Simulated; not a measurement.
# TiC: energy against volume

TiC (rock salt, Fm-3m, 9.892 Å³/atom at rest, cube axes along x, y and z) under an equal strain ε along all three axes. PBEsol in a plane-wave DFT program (PAW, default set), 420 eV, 23×23×23 Γ-centred mesh, Fermi-Dirac smearing 0.10 eV; ions are relaxed within the symmetry of each cell.

Here V stands for volume and E for E less E0.

```csv
volume (Å³/atom),E less E0 (meV/atom),pressure (GPa)
9.029,?,?
9.311,31.43,18.28
9.454,17.39,13.27
9.599,7.59,8.56
9.745,1.86,4.14
9.892,0.00,0.00
10.042,1.86,-3.88
10.192,7.27,-7.51
10.344,16.07,-10.91
10.498,28.11,-14.09
```

The 9 complete rows are fitted with the third-order Birch-Murnaghan form, a cubic in V^(-2/3), E against V. With u = V^(-2/3) - 0.217, the rows have u = 0.008945, 0.006661, 0.004403, 0.002186, 0.000009, -0.002158, -0.004271, -0.006360, -0.008425. Least squares gives E = 0.005 - 16.47·u + 394341·u² + 26198·u³. Residuals (row less fit): 0.001, -0.010, 0.010, 0.006, -0.005, -0.017, 0.003, 0.016, -0.009; standard error 0.013 (degrees of freedom: 5). Its minimum lies at u = 0.000021, so V0 = (0.217021)^(-3/2) = 9.891. There d²E/du² = 788700 and d³E/du³ = 157200, so B0 = (4/9) × 9.891^(-7/3) × 788700 × 0.160218 = 267 GPa (the last factor turns the table's units into GPa).

Q: Estimate the missing E (V = 9.029); what did the run itself give?

A: u = 0.013625, so E = 0.005 - 16.47 × 0.013625 + 394341 × 0.013625² + 26198 × 0.013625³ = 73.053 meV/atom. The calculation gives 73.02 meV/atom, 0.033 meV/atom below the prediction (0.0 % of the range of E in the table). The row lies outside the fitted rows, so this is an extrapolation. From the scatter of the fitted rows alone, a prediction at this place has a standard error of 0.064 meV/atom, so the miss is 0.5 times that.

In a metal these values are sensitive to mesh and smearing; energies are taken to zero smearing, stresses follow the free energy. Other structures, which can take over under pressure, weren't tried. Rows are the converged runs of the series near zero and its far end; series whose fitted rows scatter by over a few per cent of the range, as at a crossing or softening among them, aren't shown in this form.
